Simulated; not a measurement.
Band gap of antifluorite Be2C at the measured cell as the share of exact exchange is varied in the screened HSE06 form (plane-wave PAW, no spin–orbit coupling; the standard share is 25 %).

```csv
exact exchange (%),gap (eV)
10,1.45
15,1.60
40,2.37
50,2.69
60,3.02
75,3.54
```

### Question
Fit a straight line to the open gaps and predict the gap at 30 % exact exchange.

### Answer
With x the share in % and y the gap in eV: means 41.7 and 2.445; Σ(Δx Δy) = 103, Σ(Δx²) = 3230, so the slope is 0.0319 eV per %. At x = 30: 2.445 + 0.0319 × (30 − 41.7) = 2.07 eV. The run gives 2.06 eV.
